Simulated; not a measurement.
Start of a relaxation of fcc Rh (0 0 1) on cubic SrTiO3 (0 0 1) (film strained to the substrate, started from cuts of the bulks and a machine-learned relaxation; slabs Sr4O10Ti3 and Rh12, which can lie off the formulas), prepared with a machine-learned potential:

```xyz
29
Lattice="3.9368 0.0000 -0.0025 0.0000 3.9368 0.0089 0.6393 1.0443 27.0217" Properties=species:S:1:pos:R:3 pbc="T T T"
Sr     3.9614     3.9751     1.4934
O      1.9950     2.0101     1.4601
Sr     3.9470     3.9585     5.3841
Ti     1.9866     1.9981     3.3324
O      3.9547     1.9947     3.4014
O      1.9829     3.9660     3.4072
O      1.9845     1.9904     5.3934
Sr     3.9498     3.9471     9.3236
Ti     1.9711     1.9844     7.3511
O      3.9521     1.9837     7.3556
O      1.9805     3.9523     7.3618
O      1.9877     1.9784     9.3224
Sr     3.9744     3.9320    13.1957
Ti     1.9930     1.9723    11.3685
O      3.9615     1.9729    11.3075
O      1.9915     3.9405    11.3132
O      2.0014     1.9639    13.2509
Rh     2.9026     1.3702    18.0942
Rh     0.9312     3.3466    18.1009
Rh     0.9286     1.3897    16.3214
Rh     2.8925     3.3440    16.3332
Rh     2.9116     1.3522    21.8000
Rh     0.9444     3.3213    21.8061
Rh     0.9398     1.3684    19.9577
Rh     2.9077     3.3330    19.9587
Rh     2.9034     1.3359    25.4300
Rh     0.9403     3.2992    25.4365
Rh     0.9398     1.3417    23.6621
Rh     2.9113     3.3120    23.6673
```

Level of theory: PBE (plane waves to 420 eV, PAW). Scalar-relativistic, without spin–orbit coupling; the runs are not spin-polarised. Its k-point mesh 8×8×1, Fermi–Dirac width 0.05 eV.

Held fixed: cell quantities a, b, gamma; free forces relaxed under 0.04 eV/Å.

Problem. What does it relax into, and how much energy is released?

Solution. The energy falls by 0.780 eV, and the end has space group P1.

```xyz
29
Lattice="3.9368 -0.0001 0.0151 0.0000 3.9367 0.0229 0.7596 1.1411 26.7165" Properties=species:S:1:pos:R:3 pbc="T T T"
Sr     3.6686     3.8206     1.4704
O      1.6465     1.8391     1.4926
Sr     3.6181     3.7890     5.3767
Ti     1.6750     1.8372     3.3058
O      3.6175     1.8265     3.4781
O      1.6485     3.7963     3.4821
O      1.6447     1.8160     5.5053
Sr     3.5997     3.7635     9.3441
Ti     1.6383     1.8088     7.3402
O      3.6068     1.8036     7.5004
O      1.6392     3.7716     7.5043
O      1.6286     1.7912     9.5043
Sr     3.5849     3.7403    13.1696
Ti     1.6230     1.7825    11.3509
O      3.5882     1.7803    11.4668
O      1.6201     3.7483    11.4707
O      1.6077     1.7666    13.5820
Rh     3.5502     1.7397    17.6485
Rh     1.5802     3.7094    17.6529
Rh     1.5921     1.7534    15.6513
Rh     3.5557     3.7182    16.0011
Rh     3.5311     1.7203    21.4016
Rh     1.5687     3.6832    21.4058
Rh     1.5744     1.7306    19.5122
Rh     3.5402     3.6965    19.5417
Rh     3.5249     1.6912    25.0402
Rh     1.5421     3.6724    25.0680
Rh     1.5503     1.6991    23.2836
Rh     3.5345     3.6814    23.2911
```
